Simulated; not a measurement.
## Worked example: self-consistent single point of Co (P-3m1, 2 atoms in the cell) in the unnamed code

Method: LDA (PW92), default PAW files made with PBE (plane waves; the unnamed code).

This input was run:

Unnamed-code input:
```yaml
crystal:
  lattice:
    - [2.474923, 0.000000, 0.000000]
    - [-1.237462, 2.143346, 0.000000]
    - [0.000000, 0.000000, 4.042974]
  atoms:
    - { symbol: Co, position_ang: [1.237463, 0.714448, 1.050607], spin: 3.0 }
    - { symbol: Co, position_ang: [-0.000002, 1.428898, 2.992367], spin: 3.0 }
basis:
  ecutwfc: 420.0 eV
kpoints:
  mp_grid: { grid: [15, 15, 8] }
hamiltonian:
  xc: lda
  pseudopotentials: { kind: paw }
magnetization:
  spin_polarized: true
scf:
  occupations: { method: gaussian, width: 0.1 eV }
output:
  forces: true
  eigenvalues: true
  stress: true
```

Output (repeated stretches shortened):

```
WARN the atoms were moved onto the symmetric positions of the space group found under crystal.symmetry.tolerance 1.0e-5 (fractional …
WARN dft: RAYON_NUM_THREADS=1 ignored (pool sized by the plan → 1); use --threads N
Pseudopotentials: kind: paw
Pseudopotential: Co, paw, valence charge 17
Crystal: 2 atoms, lattice volume = 21.446 Å³
Basis set: ecut = 420 eV, 391 PW (Γ)
Bands: 24, of which v1, the nominal top of the filled ones, is band 17 counted from 1 (16 counted from 0)
Symmetry: 12 space group operations
Space group: P-3m1 (ITA 164), of the structure as read, at distance tolerance 2.8e-5 Å
Magnetic group: BNS 164.85 (UNI 1315), of the structure as read, at distance tolerance 2.8e-5 Å
k-points: 192 of 1800
PAW frozen core: Co, regenerated for the run's functional, and the local potential with it
Initial density: superposition of atomic densities (chi_scale 0.1, normalization cell)
Starting moments: Σ|m| = 6 μB on 2 of 2 sites
Initial wavefunctions: pseudopotential atomic-orbital guess
Eigensolver: davidson
Functional: x = slater, c = lda
SCF iter   1: F=—  HF=-10125.436240 eV  |F-HF|=—  |Δ(HF+E_count)|=         —  Δρ=2.17e-1 (↑2.17e-1 ↓7.59e-2)  dr2=3.27e0  dr2_m=3.87e0  M=3.422 μB ∫|m|=3.540 μB  β_m=0.30  ethr=3.10e-3  ⟨swp⟩=5.1  Hψ=34004  notcnv=0
Mixer restart at iter 1: flushing history
all-band conjugate gradients solve this SCF's bands
preconditioner: auto → none
SCF iter   2: F=—  HF=-10124.155486 eV  |F-HF|=—  |Δ(HF+E_count)|=    1.28e0  Δρ=1.09e-1 (↑1.09e-1 ↓8.14e-2)  dr2=2.25e-1  dr2_m=1.76e0  M=3.416 μB ∫|m|=3.561 μB  β_m=0.47  ethr=3.10e-3  ⟨swp⟩=2.6  Hψ=18760  notcnv=0  defer=731
SCF iter   3: F=—  HF=-10125.241812 eV  |F-HF|=—  |Δ(HF+E_count)|=    1.09e0  Δρ=6.44e-2 (↑6.44e-2 ↓1.86e-2)  dr2=3.54e-1  dr2_m=2.98e-1  M=3.302 μB ∫|m|=3.489 μB  β_m=0.48  ethr=6.63e-4  ⟨swp⟩=2.9  Hψ=17723  notcnv=0  defer=732
SCF iter   4: F=—  HF=-10125.383089 eV  |F-HF|=—  |Δ(HF+E_count)|=   1.41e-1  Δρ=1.46e-2 (↑7.06e-3 ↓1.46e-2)  dr2=5.44e-2  dr2_m=3.51e-3  M=3.239 μB ∫|m|=3.452 μB  β_m=0.74  ethr=6.63e-4  ⟨swp⟩=2.7  Hψ=16861  notcnv=0  defer=740
SCF iter   5: F=—  HF=-10125.451993 eV  |F-HF|=—  |Δ(HF+E_count)|=   6.89e-2  Δρ=7.96e-3 (↑7.23e-3 ↓7.96e-3)  dr2=3.76e-2  dr2_m=4.15e-5  M=3.210 μB ∫|m|=3.421 μB  β_m=0.73  ethr=1.60e-4  ⟨swp⟩=2.0  Hψ=15119  notcnv=0  defer=742
SCF iter   6: F=—  HF=-10125.441686 eV  |F-HF|=—  |Δ(HF+E_count)|=   1.03e-2  Δρ=7.03e-3 (↑4.56e-3 ↓7.03e-3)  dr2=1.57e-2  dr2_m=4.03e-4  M=3.190 μB ∫|m|=3.401 μB  β_m=0.61  ethr=1.11e-4  ⟨swp⟩=2.1  Hψ=17346  notcnv=0  defer=732
SCF iter   7: F=—  HF=-10125.444125 eV  |F-HF|=—  |Δ(HF+E_count)|=   2.44e-3  Δρ=2.79e-3 (↑1.72e-3 ↓2.79e-3)  dr2=2.34e-3  dr2_m=7.49e-5  M=3.199 μB ∫|m|=3.409 μB  β_m=0.81  ethr=4.61e-5  ⟨swp⟩=2.2  Hψ=13542  notcnv=0  defer=705
SCF iter   8: F=—  HF=-10125.444448 eV  |F-HF|=—  |Δ(HF+E_count)|=   3.23e-4  Δρ=3.81e-4 (↑2.48e-4 ↓3.81e-4)  dr2=4.79e-5  dr2_m=1.35e-6  M=3.202 μB ∫|m|=3.412 μB  β_m=0.75  ethr=6.87e-6  ⟨swp⟩=2.0  Hψ=12401  notcnv=0  defer=714
SCF iter   9: F=—  HF=-10125.444463 eV  |F-HF|=—  |Δ(HF+E_count)|=   1.47e-5  Δρ=2.28e-5 (↑1.96e-5 ↓2.28e-5)  dr2=2.44e-7  dr2_m=1.44e-8  M=3.203 μB ∫|m|=3.413 μB  β_m=0.87  ethr=1.41e-7  ⟨swp⟩=2.0  Hψ=15659  notcnv=0  defer=718
SCF iter  10: F=—  HF=-10125.444463 eV  |F-HF|=—  |Δ(HF+E_count)|=   1.66e-7  Δρ=1.31e-5 (↑1.31e-5 ↓9.37e-6)  dr2=4.01e-8  dr2_m=9.75e-10  M=3.203 μB ∫|m|=3.413 μB  β_m=0.82  ethr=7.18e-10  ⟨swp⟩=2.0  Hψ=13201  notcnv=0  defer=719
SCF iter  11: F=-10125.444463 eV  HF=-10125.444463 eV  |F-HF|=1.44e-9  |Δ(HF+E_count)|=   7.44e-9  Δρ=3.36e-6 (↑3.36e-6 ↓1.85e-6)  dr2=1.68e-9  dr2_m=1.46e-10  M=3.203 μB ∫|m|=3.413 μB  ethr=1.18e-10  ⟨swp⟩=5.0  Hψ=33715  notcnv=0
SCF 1 converged in 11 iterations: F = -10125.444463 eV  dr2 = 1.68e-9
SCF converged after 11 iterations
Magnetization: 3.2031 μB (18.6016 up, 15.3984 down)
Absolute magnetization: 3.4139 μB (∫|ρ↑−ρ↓|, with the PAW one-centre terms)
Spin contamination: 0.0367 ħ² per cell (⟨S²⟩ above its minimum at these occupations)
Per-site moments (μB) at R_I (Å): [(1.6501155259404081, 0.9944740804393833), (1.6501155259404081, 0.9944740804393833)]
Free energy (F): -10125.444463 eV
Harris-Foulkes:  -10125.444463 eV  (|F-HF|=1.44e-9)
Internal energy: -10125.436062 eV  (E = F + TS)
E sigma→0 (E₀):  -10125.440263 eV
Entropy (-TS):   -0.008401 eV (-4.201 meV/atom)
Fermi energy:    18.507878 eV
--- Per-component energies (eV) ---
  E_band       = -485.833224
  E_kinetic    = 908.400214
  E_local      = -5653.851803  (includes V_loc(G=0)·N_el)
  E_nonlocal   = 918.452278
  E_hartree    = 2364.005983
  E_xc         = -315.365895
  E_vxc        = -409.411674  (∫ρ·V_xc dr)
  E_paw        = -2904.527548  (= ΣΔE_a)
  E_vpaw       = -977.437936  (= ΣTr[D̂ρ^β])
  E_aug_tail   = 0.000062  (compensation charges beyond the density's cutoff)
  E_ewald      = -5443.385855
  E_core_change = 0.836501  (= ΣΔE_core)
  E_smearing   = -0.008401  (= −TS)
  E_closure    = 0.000000  (closes the sum)
  Σ components = -10125.444463   (vs F -10125.444463, Δ=0.00e0)
--- Forces (eV/Å), atoms counted from 1 ---
  atom   1  Co    -0.00000000    -0.00000000    -0.45505557
  atom   2  Co     0.00000000     0.00000000     0.45505557
  max |Σ_I F_I| component: 1.11e-16 eV/Å
--- Stress (GPa, compression-positive) ---
      -13.645825       0.000000       0.000000
        0.000000     -13.645825      -0.000000
        0.000000      -0.000000     -16.196760
  P = ⅓ Tr σ = -14.4961 GPa (-144.961 kbar)
  The stress holds the Pulay correction. Without it, at fixed plane waves, as pw.x and ABINIT print it: P = -14.7965 GPa
--- Band table (eV; the first three rows and the last of 384) ---
  k-point 0 ↑: bands = ["-76.6921", "-76.6289", "-40.5046", "-40.1937", "-40.1937", "-40.1501", "-40.1422", "-40.1422", "9.3832", "13.2538", "15.8814", "15.9478", "15.9478", "16.2495", "16.2495", "16.7016", "16.7016", "17.8128", "17.8128", [...]
  k-point 1 ↑: bands = ["-76.6900", "-76.6311", "-40.4921", "-40.1920", "-40.1920", "-40.1630", "-40.1439", "-40.1439", "9.5399", "13.2137", "15.8363", "15.9102", "15.9102", "16.2132", "16.2132", "16.7894", "16.7894", "17.6451", "17.8034", [...]
  k-point 2 ↑: bands = ["-76.6841", "-76.6370", "-40.4569", "-40.1992", "-40.1872", "-40.1872", "-40.1487", "-40.1487", "9.9988", "13.0185", "15.7055", "15.8538", "15.8538", "16.1146", "16.1146", "16.5936", "16.9963", "16.9963", "17.7629", [...]
  k-point 191 ↓: bands = ["-74.6694", "-74.6694", "-38.5556", "-38.5556", "-38.4953", "-38.4590", "-38.3222", "-38.3222", "15.6883", "15.8943", "15.8943", "16.0739", "16.7609", "16.7609", "18.0847", "18.4577", "19.5863", "19.5863", "25.0186", [...]
```

The run converged in 11 iterations.

The starting cell comes from a database of computed structures (which also holds hypothetical and non-ambient phases and stackings), without a prior relaxation at this level. Its lattice was rescaled by up to half a per cent. The magnetic order is the one reached from the typed start; others were not searched systematically. With a pressure of about -14 GPa the cell is away from its equilibrium volume at this level. The unnamed code's pressure includes its estimate of the finite-basis (Pulay) stress.
